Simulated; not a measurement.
Competing configurations of interstitial F in fcc Pt, charge 0, each relaxed. Neighbours of the defect centre in Å:

A. started at void with 6Pt nearest: Pt 2.27, Pt 2.27, Pt 2.27, Pt 2.27, Pt 2.27, Pt 2.27
B. started at void with 4Pt nearest: Pt 2.08, Pt 2.08, Pt 2.08, Pt 2.08

Level of theory: PBE, PAW (plane waves to 420 eV). Set-up: 32-site cell; 6×6×6 shifted k-points; no spin–orbit coupling; energies good to tenths of an eV; the relaxation kept the symmetry of the starting site.

B is the lowest of those found; A lies 0.72 eV above it.
